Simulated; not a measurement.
Consider Zr₃N₄ (space group R-3m, No. 166; a = 3.417 Å, c = 25.006 Å (hexagonal axes); a cell from a computed database, its experimental status unchecked). Axes: x lies along a and z along c of the hexagonal cell.

The change: compressive biaxial strain of 1.75 % in the plane normal to [001], as in epitaxy on a mismatched substrate; the out-of-plane cell vector and the atoms relax.

Levels (PAW): PBEsol (420 eV, no spin-orbit coupling); PBEsol+SOC (420 eV, with spin-orbit coupling).

The geometry is relaxed with PBEsol.

| Quantity | Value |
|---|---|
| PBEsol valence-band top at Γ | 0.00, -1.31, -1.31 eV |
| PBEsol gap character | indirect, Γ → k = (0, 0.455, -0.364) in the run's primitive reciprocal basis (lowest point of the 11 × 11 × 11 mesh, which does not contain F; the exact minimum is not located) |
| PBEsol lowest conduction level above the VBM at special points | F 0.82 eV; L 1.07 eV; Γ 1.13 eV; T 1.34 eV |
| PBEsol pressure | 5.65 GPa |

With PBEsol+SOC at the same geometry, the valence-band top at Γ (three highest Kramers pairs, from the VBM) becomes 0.00, -1.29, -1.33 eV (PBEsol: 0.00, -1.31, -1.31 eV); the gap character remains indirect, Γ → k = (0, 0.455, -0.364) in the run's primitive reciprocal basis; the lowest conduction level above the VBM at special points becomes F 0.82 eV; L 1.07 eV; Γ 1.12 eV; T 1.33 eV (PBEsol: F 0.82 eV; L 1.07 eV; Γ 1.13 eV; T 1.34 eV); the pressure hardly moves (5.63 GPa; PBEsol: 5.65 GPa).

Single points use the geometry relaxed with PBEsol. The spin-orbit shifts are approximate. No phonon test of stability was made.
